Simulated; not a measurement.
**C on the 1x1 (0001) surface of hcp Ti, one in a 2x1 cell, started at the site 'bridge Ti-Ti (span 2.9 Å)'**

Level of theory: PBE (plane waves to 420 eV, PAW).

Slab: 9 atoms, 6.8 Å thick at the start under the adsorbate (thin: gaps and levels are the slab's own); k 6x12x1, smearing 0.1 eV, dipole-corrected; 4 atoms held, the rest relaxed; symmetry of the start imposed; no spin, no spin-orbit, no U, no dispersion correction. At the end it is bonded to 3 Ti. In PBE this state lies 0.08 eV over the lowest of the starts that converged ('hollow Ti-Ti-Ti over Ti at depth 2.2 Å').

```
Property                                                                                                                                                                          Value
------------------------------------------------------------------------------------------------  -------------------------------------------------------------------------------------
energy of the end state, in which the adsorbate rearranged the host, against an atom of graphite                                                                                0.52 eV
work function of the top face                                                                                                                                                   4.90 eV
change of the work function                                                                                                                                                     0.51 eV
change of the step from the bottom to the top vacuum level, against the clean slab                                                                                              0.51 eV
energy released by relaxation                                                                                                                                                   2.89 eV
height of the binding atom over the mean of the host atoms within 0.3 Å of the top one                                                                                          0.828 Å
largest move of a host atom                                                                                                                                                      1.66 Å
caution                                                                                           the host itself rearranges in this cell, so the energy holds part of a reconstruction
note                                                                                                                    in the relaxation the adsorbate left its starting site by 0.9 Å
cost                                                                                                                                                       very roughly 15 core-minutes
```

A negative adsorption energy means that the adsorbate is more stable on the surface than in its reference.
